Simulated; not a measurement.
SiO2 (space group P4_2/nmc, No. 137)

```xyz
6
Lattice="2.8362 0.0000 0.0000 0.0000 2.8362 0.0000 0.0000 0.0000 9.6906" Properties=species:S:1:pos:R:3 pbc="T T T"
Si     0.0000     0.0000     0.0000
Si     1.4181     1.4181     4.8453
O      0.0000     1.4181     0.8573
O      0.0000     1.4181     5.7026
O      1.4181     0.0000     3.9880
O      1.4181     0.0000     8.8333
```

Computed with PBE, no SOC. k-mesh 12×12×4 (Γ-centred); smearing 0.05 eV (Fermi–Dirac).

| Property | Value |
|---|---|
| Volume per atom | 12.99 Å³ |
| Density | 2.56 g/cm³ |
| Band gap | 5.04 eV, indirect, M–Γ (48 % along) → Γ |
| Electron mass | 0.43, 0.43, 0.76 mₑ |
| Lowest conduction-band minima above the VBM | Γ 5.04 eV |
| Total energy | -591.117 eV/atom (σ→0; compares only within this code and set-up) |

Effective masses come from finite differences of ±0.01 Å⁻¹. No symmetry-breaking start was tried, so stability is untested. This is a hypothetical SiO2 phase: on relaxation it came apart into separate layers of corner-sharing SiO4 tetrahedra, stacked along c. Plain PBE lacks dispersion, so the layer spacing, and with it the volume and density, is poorly determined.
